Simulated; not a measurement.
Input:

```yaml
crystal:
  lattice:
    - [-0.08053, 2.40272, 2.40272]
    - [2.40272, -0.08053, 2.40272]
    - [2.40272, 2.40272, -0.08053]
  atoms:
    - { symbol: B, position: [0.99865, 0.99865, 0.99865] }
    - { symbol: As, position: [0.25135, 0.25135, 0.25135] }
```

Level of theory: PBE with spin-orbit coupling, rigid bands (plane waves, PAW). Condition of this run: biaxial stress in (111) of -12.8 GPa (compression positive) (the target of the relaxation). Geometry: cell and atoms relaxed with PBEsol, then loaded as said.

Q: Predict the electron conductivity mass (n e² τ/σ) at 300 K, with σ the diagonal element σ_xx (equal to σ_yy and σ_zz here).

A: 0.35 mₑ. The tensor also has negative off-diagonal elements, so electrons are heavier along [111] than in the (111) plane.

Q: What conductivity effective mass do dilute holes have at 300 K, again from σ_xx?

A: 0.30 mₑ. Here the off-diagonal elements are positive, so holes are lighter along [111] than in the (111) plane.

Q: And the band gap?

A: 0.97 eV at this level; semilocal functionals usually fall short of the measured gap.

Rigid bands, one relaxation time for all states, no polarons. Geometry: cell and atoms relaxed with PBEsol.
